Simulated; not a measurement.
# Response to strain in SnSe2

The parent structure is SnSe2 in the CdI2 type structure (space group P-3m1, No. 164; a = 3.840 Å, c = 6.007 Å; layered, stacked along the Cartesian z axis). Axes: x lies along a and z along c of the hexagonal cell.

Strains are applied to the cell and any free atomic positions relax; under biaxial strain the out-of-plane vector relaxes too.

Method: PBE-D3(BJ) (PAW; 420 eV plane waves; without spin-orbit coupling).

| change | gap character | volume per atom | smallest direct gap |
|---|---|---|---|
| base | indirect, K–Γ (79 % along) → k = (0, 0.400, 1/3) in the run's primitive reciprocal basis | 25.57 Å³ | 0.82 eV |
| biaxial strain −3.00 %, plane normal [001], relaxed out of plane | indirect, k = (0, 0.100, 0.167) in the run's primitive reciprocal basis → k = (0, -1/2, 1/3) in the run's primitive reciprocal basis | 24.78 Å³ | 1.12 eV |
| biaxial strain −2.50 %, plane normal [001], relaxed out of plane | indirect, k = (0, 0.100, 0.167) in the run's primitive reciprocal basis → k = (0, -1/2, 1/3) in the run's primitive reciprocal basis | 24.93 Å³ | 1.13 eV |
| biaxial strain −2.00 %, plane normal [001], relaxed out of plane | indirect, k = (0, 0.100, 0.167) in the run's primitive reciprocal basis → k = (0, 0.400, -1/3) in the run's primitive reciprocal basis | 25.07 Å³ | 1.15 eV |
| biaxial strain −1.00 %, plane normal [001], relaxed out of plane | indirect, K–Γ (79 % along) → k = (0, 0.400, -1/3) in the run's primitive reciprocal basis | [?] | [?] |
| biaxial strain +0.50 %, plane normal [001], relaxed out of plane | indirect, K–Γ (79 % along) → k = (0, 0.400, -1/3) in the run's primitive reciprocal basis | 25.68 Å³ | 0.70 eV |
| biaxial strain +1.00 %, plane normal [001], relaxed out of plane | indirect, K–Γ (79 % along) → k = (0, 0.400, -1/3) in the run's primitive reciprocal basis | 25.78 Å³ | 0.58 eV |
| biaxial strain +1.50 %, plane normal [001], relaxed out of plane | indirect, K–Γ (79 % along) → k = (0, 0.400, -1/3) in the run's primitive reciprocal basis | 25.84 Å³ | 0.45 eV |
| biaxial strain +2.00 %, plane normal [001], relaxed out of plane | indirect, K–Γ (79 % along) → k = (0, 0.400, -1/3) in the run's primitive reciprocal basis | 25.91 Å³ | 0.33 eV |
| biaxial strain +2.50 %, plane normal [001], relaxed out of plane | indirect, K–Γ (79 % along) → k = (0, 0.400, -1/3) in the run's primitive reciprocal basis | 25.95 Å³ | 0.21 eV |

Question: Fill in the withheld entries from the trend.

Answer: 
- biaxial strain −1.00 %, plane normal [001], relaxed out of plane, volume per atom: 25.34 Å³
- biaxial strain −1.00 %, plane normal [001], relaxed out of plane, smallest direct gap: 1.07 eV

No phonon test of stability was made. The zero or small gap of SnSe2 under biaxial strain +1.00 %, plane normal [001], relaxed out of plane, SnSe2 under biaxial strain +1.50 %, plane normal [001], relaxed out of plane, SnSe2 under biaxial strain +2.00 %, plane normal [001], relaxed out of plane and SnSe2 under biaxial strain +2.50 %, plane normal [001], relaxed out of plane can change with the level of theory.
